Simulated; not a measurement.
```yaml
crystal:
  lattice:
    - [4.80297, -1.83700, 0.00000]
    - [4.80297, 1.83700, 0.00000]
    - [-1.68984, 0.00000, 6.11531]
  atoms:
    - { symbol: Zr, position: [0.80576, 0.80576, 0.72212] }
    - { symbol: Zr, position: [0.19424, 0.19424, 0.27788] }
    - { symbol: Se, position: [0.89276, 0.89276, 0.17133] }
    - { symbol: O, position: [0.34067, 0.34067, 0.59601] }
    - { symbol: O, position: [0.65933, 0.65933, 0.40399] }
    - { symbol: Se, position: [0.10724, 0.10724, 0.82867] }
```

No spin polarisation.

All numbers come from DFT with r2SCAN+rVV10, PAW potentials and a 500 eV plane-wave cutoff, no spin-orbit coupling. Γ-centred 10×10×6 mesh, Fermi–Dirac width 0.05 eV.

Question: Predict the band gap.

Answer: 1.54 eV.

Question: What is the computed gap character (in this cell's own zone, which can be folded)?

Answer: Indirect, Y₂ → k = (0, 0.400, -0.167) in the run's primitive reciprocal basis.

Each cell is one ordered arrangement of few atoms, which overstates ordering effects compared with a random alloy. Whether these cells are dynamically stable was not tested. The cell was made from ZrSe2 by this change: x(O) = 0.5, 6 atoms, C2/m. Under x(O) = 0.5, 6 atoms, C2/m the cell changed shape so far that it is another structure.
